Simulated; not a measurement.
The parent structure is CdTe in the zinc blende structure (space group F-43m, No. 216).

```xyz
2
Lattice="0.0000 3.2444 3.2444 3.2444 0.0000 3.2444 3.2444 3.2444 0.0000" Properties=species:S:1:pos:R:3 pbc="T T T"
Cd     0.0000     0.0000     0.0000
Te     1.6222     1.6222     1.6222
```

Level of theory: PBEsol (PAW; 420 eV plane waves; without spin-orbit coupling).

For the base:

- Valley order: Γ 0.65 eV; L along ⟨111⟩ 1.74 eV
- Electron mass: 0.055 mₑ (at Γ)
- Pressure: 0.01 GPa

One thing is altered: the cell is scaled by 0.9700 in all directions, atoms relaxed at fixed cell.

Task: How does this affect the mean gap deformation potential ΔEg/Δln V, valley order, electron mass and pressure?

Result: The mean gap deformation potential ΔEg/Δln V amounts to -3.0 eV; the valley order (the lowest conduction-band minima on the path, energy above the VBM, named in the base's zone) goes from Γ 0.65 eV; L along ⟨111⟩ 1.74 eV to Γ 0.92 eV; L along ⟨111⟩ 1.81 eV; X along ⟨100⟩ 2.29 eV; the electron mass goes from 0.055 mₑ (at Γ) to 0.070 mₑ (at Γ); the pressure rises by 4.71 GPa to 4.72 GPa.

Spin-orbit coupling, missing from the scalar runs, can matter with Te. The cells carry an imposed strain or load. Masses are band curvatures over ±0.01 Å⁻¹ around the edge. Whether these cells are dynamically stable was not tested.
